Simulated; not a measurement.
Take KBr in the rock salt structure (space group Fm-3m, No. 225; a = 6.609 Å) as the base.

Levels (PAW): r2SCAN (500 eV, no spin-orbit coupling); HSE06+SOC (420 eV, spin-orbit coupling included).

The geometry is relaxed with r2SCAN.

| Quantity | Value |
|---|---|
| r2SCAN valence-band top at Γ | 0.00, 0.00, 0.00 eV |
| r2SCAN lowest conduction level above the VBM at special points | Γ 5.07 eV; X 6.36 eV; U 7.11 eV |

With HSE06+SOC at the same geometry, the valence-band top at Γ (three highest Kramers pairs, from the VBM) becomes 0.00, 0.00, -0.53 eV (r2SCAN: 0.00, 0.00, 0.00 eV); the lowest conduction level above the VBM at special points goes from Γ 5.07 eV; X 6.36 eV; U 7.11 eV to Γ 5.42 eV; X 6.89 eV; U 7.64 eV. The threefold valence maximum splits by Δso ≈ 0.53 eV.

Single points use the geometry relaxed with r2SCAN. Differences between runs with and without spin-orbit coupling are approximate. The levels and masses belong to the bands next to the band gap. Whether these cells are dynamically stable was not tested.
